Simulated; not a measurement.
V2O3: response to strain

Base system: V2O3 in the corundum structure (space group R-3c, No. 167; a = 4.973 Å, c = 14.009 Å (hexagonal axes); ferromagnetic). Axes: x lies along a and z along c of the hexagonal cell.

Strains are applied to the cell and any free atomic positions relax; under biaxial strain the out-of-plane vector relaxes too.

Level of theory: r2SCAN (PAW, no spin-orbit coupling).

Notes on the quantities. pressure: mean of the normal stresses, compression positive.

```tsv
case	shortest interatomic distance	pressure	largest site moment
base	1.969 Å	0.0 GPa	1.54 μB
biaxial strain −3.79 %, plane normal [001], relaxed out of plane	1.944 Å	8.6 GPa	1.51 μB
biaxial strain +1.32 %, plane normal [001], relaxed out of plane	1.979 Å	-2.8 GPa	1.55 μB
biaxial strain +1.76 %, plane normal [001], relaxed out of plane	1.982 Å	-3.7 GPa	1.56 μB
biaxial strain +2.47 %, plane normal [001], relaxed out of plane	1.988 Å	-5.1 GPa	1.56 μB
isotropic strain +2.95 %	2.032 Å	-16.7 GPa	1.60 μB
```

Other magnetic orders, which the real material may have, were not ruled out. Stability against distortions was not tested. No Hubbard U is applied, and correlation can decide whether such a compound is a metal.
